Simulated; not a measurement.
**Unnamed-code run on LaGe₃Os (I4mm, 5 atoms in the cell): self-consistent single point**

Level of theory: LDA (PW92), PAW files made with PBE (plane waves; the unnamed code).

This input was run:

Unnamed-code input:
```yaml
crystal:
  lattice:
    - [-2.224455, 2.224455, 5.090515]
    - [2.224455, -2.224455, 5.090515]
    - [2.224455, 2.224455, -5.090515]
  atoms:
    - { symbol: La, position_ang: [0.000000, -0.000000, 10.164129] }
    - { symbol: Ge, position_ang: [0.000000, -0.000000, 4.333454] }
    - { symbol: Ge, position_ang: [2.224455, 0.000000, 2.643606] }
    - { symbol: Ge, position_ang: [0.000000, 2.224455, 2.643606] }
    - { symbol: Os, position_ang: [-0.000000, 0.000000, 6.706143] }
kpoints:
  mp_grid: { grid: [6, 6, 6] }
hamiltonian:
  xc: lda
  pseudopotentials: { paw: { folder: ./paw }, kind: paw }
scf:
  occupations: { method: fermi_dirac, width: 0.1 }
output:
  forces: true
  eigenvalues: true
  stress: true
```

Output (repeated stretches shortened):

```
WARN basis.ecutwfc = 420 eV, the default
WARN dft: RAYON_NUM_THREADS=1 ignored (pool sized by the plan → 1); use --threads N
Pseudopotentials: kind: paw
Pseudopotential: La, paw, valence charge 11
Pseudopotential: Ge, paw, valence charge 14
Pseudopotential: Os, paw, valence charge 16
Crystal: 5 atoms, lattice volume = 100.756 Å³
Basis set: ecut = 420 eV, 1985 PW (Γ)
Bands: 42, of which v1, the nominal top of the filled ones, is band 35 counted from 1 (34 counted from 0)
Symmetry: 8 space group operations
Space group: I4mm (ITA 107), of the structure as read, at distance tolerance 4.7e-5 Å
k-points: 30 of 216 (time reversal used)
PAW frozen core: La, regenerated for the run's functional, and the local potential with it
PAW frozen core: Ge, regenerated for the run's functional, and the local potential with it
PAW frozen core: Os, regenerated for the run's functional, and the local potential with it
Initial density: superposition of atomic densities (chi_scale 0.1, normalization cell, long waves kept (reshape's long-wave potential 0.00 eV rms))
Initial wavefunctions: pseudopotential atomic-orbital guess
Eigensolver: davidson
Functional: x = slater, c = lda
SCF iter   1: F=—  HF=-29847.386915 eV  |F-HF|=—  |Δ(HF+E_count)|=         —  Δρ=7.46e-2  dr2=1.29e1  ethr=3.10e-3  ⟨swp⟩=5.8  Hψ=9034  notcnv=0
all-band conjugate gradients solve this SCF's bands
automatic band count: the SCF goes on with 49 bands, as 42 were too few: the levels above may hold too much charge
preconditioner: auto → Kerker (q_TF=auto, 2.561 Å⁻¹)
SCF iter   2: F=—  HF=-29846.453914 eV  |F-HF|=—  |Δ(HF+E_count)|=   9.33e-1  Δρ=4.41e-2  dr2=4.55e0  ethr=3.10e-3  ⟨swp⟩=2.4  Hψ=2258  notcnv=0  defer=15
SCF iter   3: F=—  HF=-29845.970345 eV  |F-HF|=—  |Δ(HF+E_count)|=   4.84e-1  Δρ=1.94e-2  dr2=6.89e-1  ethr=3.10e-3  ⟨swp⟩=3.4  Hψ=2690  notcnv=0  defer=15
SCF iter   4: F=—  HF=-29845.848204 eV  |F-HF|=—  |Δ(HF+E_count)|=   1.22e-1  Δρ=1.25e-2  dr2=2.33e-1  ethr=9.99e-4  ⟨swp⟩=3.0  Hψ=2673  notcnv=0  defer=16
SCF iter   5: F=—  HF=-29845.785031 eV  |F-HF|=—  |Δ(HF+E_count)|=   6.32e-2  Δρ=2.10e-3  dr2=6.66e-3  ethr=3.38e-4  ⟨swp⟩=3.0  Hψ=3088  notcnv=0  defer=16
SCF iter   6: F=—  HF=-29845.783790 eV  |F-HF|=—  |Δ(HF+E_count)|=   1.24e-3  Δρ=8.90e-4  dr2=1.16e-3  ethr=9.66e-6  ⟨swp⟩=2.0  Hψ=2771  notcnv=0  defer=17
SCF iter   7: F=—  HF=-29845.783426 eV  |F-HF|=—  |Δ(HF+E_count)|=   3.64e-4  Δρ=2.68e-4  dr2=1.35e-4  ethr=1.69e-6  ⟨swp⟩=2.0  Hψ=2304  notcnv=0  defer=17
SCF iter   8: F=—  HF=-29845.783393 eV  |F-HF|=—  |Δ(HF+E_count)|=   3.34e-5  Δρ=8.35e-5  dr2=1.07e-5  ethr=1.96e-7  ⟨swp⟩=2.0  Hψ=2351  notcnv=0  defer=17
SCF iter   9: F=—  HF=-29845.783383 eV  |F-HF|=—  |Δ(HF+E_count)|=   9.90e-6  Δρ=3.73e-5  dr2=2.27e-6  ethr=1.54e-8  ⟨swp⟩=2.0  Hψ=2262  notcnv=0  defer=17
SCF iter  10: F=-29845.783382 eV  HF=-29845.783382 eV  |F-HF|=5.44e-8  |Δ(HF+E_count)|=   7.64e-7  Δρ=6.22e-6  dr2=9.16e-8  ethr=1.45e-10  ⟨swp⟩=7.9  Hψ=7694  notcnv=0
SCF 1 converged in 10 iterations: F = -29845.783382 eV  dr2 = 9.16e-8
SCF converged after 10 iterations
Free energy (F): -29845.783382 eV
Harris-Foulkes:  -29845.783382 eV  (|F-HF|=5.44e-8)
Internal energy: -29845.726610 eV  (E = F + TS)
E sigma→0 (E₀):  -29845.754996 eV
Entropy (-TS):   -0.056772 eV (-11.354 meV/atom)
Fermi energy:    13.331821 eV
--- Per-component energies (eV) ---
  E_band       = -510.582354
  E_kinetic    = 960.308561
  E_local      = -8107.841874  (includes V_loc(G=0)·N_el)
  E_nonlocal   = 957.189469
  E_hartree    = 3742.721579
  E_xc         = -590.809859
  E_vxc        = -590.574952  (∫ρ·V_xc dr)
  E_paw        = -19828.527299  (= ΣΔE_a)
  E_vpaw       = -1215.107008  (= ΣTr[D̂ρ^β])
  E_aug_tail   = 0.000482  (compensation charges beyond the density's cutoff)
  E_ewald      = -6985.177298
  E_core_change = 6.409629  (= ΣΔE_core)
  E_smearing   = -0.056772  (= −TS)
  E_closure    = -0.000000  (closes the sum)
  Σ components = -29845.783382   (vs F -29845.783382, Δ=0.00e0)
--- Forces (eV/Å), atoms counted from 1 ---
  atom   1  La    -0.00000000     0.00000000    -0.06864249
  atom   2  Ge    -0.00000000    -0.00000000     0.09479105
  atom   3  Ge    -0.00000000     0.00000000    -0.04627100
  atom   4  Ge     0.00000000     0.00000000    -0.04627100
  atom   5  Os     0.00000000    -0.00000000     0.06645470
  max |Σ_I F_I| component: 6.13e-5 eV/Å
--- Stress (GPa, compression-positive) ---
       -4.997358       0.000000      -0.000000
        0.000000      -4.997358       0.000000
       -0.000000       0.000000      -4.887961
  P = ⅓ Tr σ = -4.9609 GPa (-49.609 kbar)
  The stress holds the Pulay correction. Without it, at fixed plane waves, as pw.x and ABINIT print it: P = -5.0070 GPa
--- Band table (eV; the first three rows and the last of 30) ---
  k-point 0: bands = ["-72.1787", "-31.5744", "-31.5744", "-31.5716", "-19.2010", "-11.1976", "-11.1710", "-11.1604", "-11.1604", "-11.1594", "-11.0688", "-11.0602", "-11.0551", "-11.0411", "-11.0411", "-11.0300", "-10.9905", "-10.9790", "-10.9629", [...]
  k-point 1: bands = ["-72.1787", "-31.5751", "-31.5750", "-31.5712", "-19.1960", "-11.1932", "-11.1649", "-11.1592", "-11.1580", "-11.1580", "-11.0818", "-11.0555", "-11.0535", "-11.0508", "-11.0421", "-11.0250", "-10.9937", "-10.9810", "-10.9650", [...]
  k-point 2: bands = ["-72.1787", "-31.5763", "-31.5763", "-31.5706", "-19.1865", "-11.1848", "-11.1749", "-11.1567", "-11.1555", "-11.1332", "-11.1081", "-11.0696", "-11.0439", "-11.0433", "-11.0424", "-11.0219", "-10.9976", "-10.9850", "-10.9690", [...]
  k-point 29: bands = ["-72.1787", "-31.5744", "-31.5744", "-31.5717", "-19.1995", "-11.1993", "-11.1707", "-11.1604", "-11.1604", "-11.1592", "-11.0688", "-11.0567", "-11.0551", "-11.0409", "-11.0409", "-11.0304", "-10.9895", "-10.9817", [...]
```

The run converged in 10 iterations.

The starting cell comes from a database of computed structures (which also holds hypothetical and non-ambient phases and stackings), without a prior relaxation at this level. Spin-orbit coupling is off. Spin polarisation is off. With a pressure of about -5 GPa the cell is away from its equilibrium volume at this level. The unnamed code's pressure includes its estimate of the finite-basis (Pulay) stress.
